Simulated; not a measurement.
# Response to strain in GeTe

Take GeTe (space group R3m, No. 160; layered) as the base.

```xyz
2
Lattice="2.0935 1.2087 3.6868 -2.0935 1.2087 3.6868 0.0000 -2.4174 3.6868" Properties=species:S:1:pos:R:3 pbc="T T T"
Ge     0.0000     0.0000     2.5643
Te     0.0000     0.0000     8.4961
```

Cartesian axes are those of the cell as printed.

Strains are applied to the cell and any free atomic positions relax; under stress the whole cell relaxes.

Calculations: plane-wave PAW DFT at the r2SCAN level (unnamed code 500 eV), no spin-orbit coupling.

Notes on the quantities. energy relative to the base: free energy F; band gap: an upper bound: an edge found on the path is not a true extremum; the base alone.

```json
[
 {"case": "base", "energy relative to the base": "0 meV/atom", "band gap": "0.64 eV", "shortest interatomic distance": "2.815 Å"},
 {"case": "isotropic strain −5.25 %", "energy relative to the base": "+95 meV/atom", "band gap": "zero", "shortest interatomic distance": "2.754 Å"},
 {"case": "isotropic strain −1.34 %", "energy relative to the base": "+5.4 meV/atom", "band gap": "0.48 eV", "shortest interatomic distance": "2.797 Å"},
 {"case": "uniaxial strain ε_xx = −2.08 %", "energy relative to the base": "+3.7 meV/atom", "band gap": "0.39 eV", "shortest interatomic distance": "2.792 Å"},
 {"case": "uniaxial strain ε_yy = +1.34 %", "energy relative to the base": "+1.4 meV/atom", "band gap": "0.57 eV", "shortest interatomic distance": "2.818 Å"},
 {"case": "uniaxial strain ε_yy = +1.44 %", "energy relative to the base": "+1.6 meV/atom", "band gap": "0.57 eV", "shortest interatomic distance": "2.818 Å"},
 {"case": "tensor shear ε_xz = +1.65 %", "energy relative to the base": "+2.6 meV/atom", "band gap": "0.49 eV", "shortest interatomic distance": "2.801 Å"},
 {"case": "uniaxial stress, 0.5 GPa compression along z", "energy relative to the base": "(withheld)", "band gap": "0.66 eV", "shortest interatomic distance": "(withheld)"}
]
```

Complete the table.


- uniaxial stress, 0.5 GPa compression along z, energy relative to the base: +0.7 meV/atom
- uniaxial stress, 0.5 GPa compression along z, shortest interatomic distance: 2.820 Å

The mesh was chosen for an insulator and is coarse for the gapless case. Spin-orbit coupling, missing from the scalar runs, can matter with Te. Beyond what the load breaks, stability against distortions was not tested. All final runs are without spin polarisation. No dispersion term is included, though the crystal is made of layers, chains or molecules, so its spacings can come out too wide. The zero or small gap of GeTe under isotropic strain −5.25 % can change with the level of theory.
